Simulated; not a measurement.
## MgI2, response to strain

The parent structure is MgI2 in the CdI2 type structure (space group P-3m1, No. 164; a = 4.1244 Å, c = 6.8311 Å; layered, stacked along the Cartesian z axis). Axes: x lies along a and z along c of the hexagonal cell.

Strains are applied to the cell and any free atomic positions relax; under biaxial strain the out-of-plane vector relaxes too.

Method: PBE-D3(BJ), spin-orbit coupling left out.

```json
[
 {"biaxial strain, plane normal [001], relaxed out of plane (%)": "-3", "out-of-plane strain (%)": "1.60"},
 {"biaxial strain, plane normal [001], relaxed out of plane (%)": "-2.5", "out-of-plane strain (%)": "1.34"},
 {"biaxial strain, plane normal [001], relaxed out of plane (%)": "-2", "out-of-plane strain (%)": "1.08"},
 {"biaxial strain, plane normal [001], relaxed out of plane (%)": "-1.5", "out-of-plane strain (%)": "?"},
 {"biaxial strain, plane normal [001], relaxed out of plane (%)": "-1", "out-of-plane strain (%)": "0.52"},
 {"biaxial strain, plane normal [001], relaxed out of plane (%)": "-0.5", "out-of-plane strain (%)": "0.26"},
 {"biaxial strain, plane normal [001], relaxed out of plane (%)": "0", "out-of-plane strain (%)": "0.00"}
]
```

### Question
Fit ε⊥ = −νε + γε² (strains in %) to the rows shown and predict the withheld row.

### Answer
Least squares on the printed values gives ν = 0.53 (the biaxial Poisson response) and γ = 0.002 (largest residual 0.01 %); this predicts 0.80 %, and the run gives 0.81 %, in agreement.

Stability against distortions was not tested.
